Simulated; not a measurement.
Take ZnS in the zinc blende structure (space group F-43m, No. 216) as the base.

```
ZnS
1.0
    0.00000     2.67832     2.67832
    2.67832     0.00000     2.67832
    2.67832     2.67832     0.00000
Zn S
1 1
Cartesian
  0.00000   0.00000   0.00000
  1.33916   1.33916   1.33916
```

Cartesian axes are those of the cell as printed.

Computed with DFT with PBEsol, PAW potentials and a 420 eV plane-wave cutoff, no spin-orbit coupling.

Perturbation: uniaxial strain ε_zz = +2.50 %, all other strain components held at zero; the atoms relax in the strained cell.

Problem. Predict the stress tensor and what it implies for the stiffness.

Solution. Stress of the strained cell less that of the base (GPa, compression positive):
```
  -1.49    0.00    0.00
   0.00   -1.49    0.00
   0.00    0.00   -2.60
```

Then −Δσ_ii/ε with ε = 0.0250 gives secant stiffness values (nonlinear terms included at this strain): C33 ≈ 104 GPa, C13 ≈ 60 GPa and C23 ≈ 60 GPa.

No phonon test of stability was made.
